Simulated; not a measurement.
Start of a relaxation of Co-slab on hBN (a run towards one local minimum of the spacing) (facing atoms over hollows or bridges; layers strained to one cell; started ferromagnetic):

```
CELL_PARAMETERS angstrom
      2.50882     0.00000     0.00000
     -1.25441     2.17270     0.00000
      0.00000     0.00000    27.08500
ATOMIC_POSITIONS crystal
  B  0.33333 0.66667 0.35075
  N  0.66667 0.33333 0.35075
  Co 0.00000 0.00000 0.42828
  Co 0.66667 0.33333 0.50194
  Co 0.00000 0.00000 0.57560
  Co 0.66667 0.33333 0.64925
```
Starting moments (μB, in the order of the record's atoms B N Co Co Co Co): 0.0 0.0 1.7 1.7 1.7 1.7.

Calculation: PBE+D3(BJ) (plane waves to 420 eV, PAW). No spin–orbit coupling. Its k-point mesh 21×21×1, Fermi–Dirac width 0.05 eV. A dipole correction is on.

Held fixed: the whole cell; x and y of atoms 5, 6 are held; free forces relaxed under 0.012 eV/Å.

Task: What does it relax into, and how much energy is released?

Result: The energy falls by 0.497 eV, and the end has space group P3m1, which the start had and the run cannot lower; the largest move of an atom within the cell is 0.790 Å (N2).

```
CELL_PARAMETERS angstrom
      2.50882     0.00000     0.00000
     -1.25441     2.17270     0.00000
      0.00000     0.00000    27.08500
ATOMIC_POSITIONS crystal
  B  0.33333 0.66667 0.32191
  N  0.66667 0.33333 0.32157
  Co 0.00000 0.00000 0.44459
  Co 0.66667 0.33333 0.51556
  Co 0.00000 0.00000 0.59087
  Co 0.66667 0.33333 0.66205
```
Starting moments (μB, in the order of the record's atoms B N Co Co Co Co): 0.0 0.0 1.7 1.7 1.7 1.7.
